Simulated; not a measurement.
Reference: YN (Fm-3m), r2SCAN, rigid bands (plane waves, PAW, scalar-relativistic); axes and stresses refer to this cell.

```yaml
crystal:
  lattice:
    - [0.00000, 2.42815, 2.42815]
    - [2.42815, 0.00000, 2.42815]
    - [2.42815, 2.42815, 0.00000]
  atoms:
    - { symbol: Y, position: [0.00000, 0.00000, 0.00000] }
    - { symbol: N, position: [0.50000, 0.50000, 0.50000] }
```

The band gap comes out as 0.54 eV, the hole conductivity mass comes out as 0.51 mₑ and the Seebeck coefficient, n-type 1e19 cm⁻³ comes out as -238 μV/K.

**Question.** After one change the values are band gap 0.41 eV; hole conductivity mass 0.46 mₑ; Seebeck coefficient, n-type 1e19 cm⁻³ -210 μV/K. What was changed between the two runs?
A. biaxial stress in (001) of 3 GPa (compression positive)
B. hydrostatic pressure of -9 GPa (compression positive)
C. biaxial stress in (001) of 9 GPa (compression positive)
D. hydrostatic pressure of -3 GPa (compression positive)

**Answer.** C, biaxial stress in (001) of 9 GPa (compression positive)

Masses are for dilute carriers at 300 K, harmonic means over directions unless an axis is named. Seebeck coefficients are for the stated density at 300 K, with one relaxation time for all states and whether or not that doping can be reached. Spin-orbit coupling is left out unless a row names it. Stresses and pressures are the targets of the relaxation.  The structure type is held under load, also where the real crystal would transform.
